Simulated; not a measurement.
## What uniaxial strain ε_zz = +4.43 % does to BeRh

The parent structure is BeRh in the CsCl type structure (space group Pm-3m, No. 221; a = 2.7534 Å; a cell from a computed database, its experimental status unchecked; relaxed with 0.1 eV smearing). Axes: x, y, z lie along the cube axes.

Modification: the cell is stretched by 4.43 % along z with no lateral relaxation, atoms relaxed at fixed cell.

The values are results of PBEsol/PAW, spin-orbit coupling left out, not measurements. Settings: 21×21×21 k-points, 0.1 eV Fermi–Dirac smearing.

* **Volume per atom**: 10.90 Å³ (base 10.44 Å³)
* **Shortest interatomic distance**: 2.420 Å (base 2.385 Å)
* **Energy relative to the base (free energy F)**: +23 meV/atom
* **Pressure (mean of the normal stresses, compression positive)**: -8.6 GPa (base 0.0 GPa)
* **Band gap**: zero (base zero)
* **Stress (xx, yy, zz, yz, xz, xy; compression positive)**: (-5.4, -5.4, -15.0, 0.0, 0.0, 0.0) GPa

Final structure:

```
CELL_PARAMETERS angstrom
      2.75342     0.00000     0.00000
      0.00000     2.75342     0.00000
      0.00000     0.00000     2.87540
ATOMIC_POSITIONS crystal
  Be 0.00000 0.00000 0.00000
  Rh 0.50000 0.50000 0.50000
```

No phonon test of stability was made. The final runs are not spin-polarised. Magnetic order was not tried.
